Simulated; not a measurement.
The parent structure is Ga2O3 in the corundum structure (space group R-3c, No. 167).

Space group R-3c, hexagonal axes (No. 167); a = b = 5.000 Å, c = 13.449 Å, α = β = 90.00°, γ = 120.00°

| atom | site | symmetry | x | y | z |
|---|---|---|---|---|---|
| Ga | 12c | 3. | 0.0000 | 0.0000 | 0.1443 |
| O | 18e | .2 | 0.3028 | 0.3028 | 0.2500 |
(The calculation used a cell of 10 atoms; values per cell refer to that cell.)

Calculations: PBEsol, without spin-orbit coupling.

Before the change:

| Item | Value |
|---|---|
| Band gap | 2.70 eV |
| Width of the top valence band | 0.45 eV |
| Gap character | indirect, Γ–S₀ (50 % along) → Γ |

Perturbation: an isotropic linear strain of +2.25 %, atoms relaxed at fixed cell.

### Question
What does the calculation give for the band gap, energy relative to the base, width of the top valence band and gap character after the change?

### Answer
The band gap drops by 0.68 eV to 2.02 eV; the energy grows by 28 meV/atom; the width of the top valence band shrinks by 0.02 eV (0.45 eV → 0.43 eV); the gap character remains indirect, Γ–S₀ (50 % along) → Γ.

Whether these cells are dynamically stable was not tested.
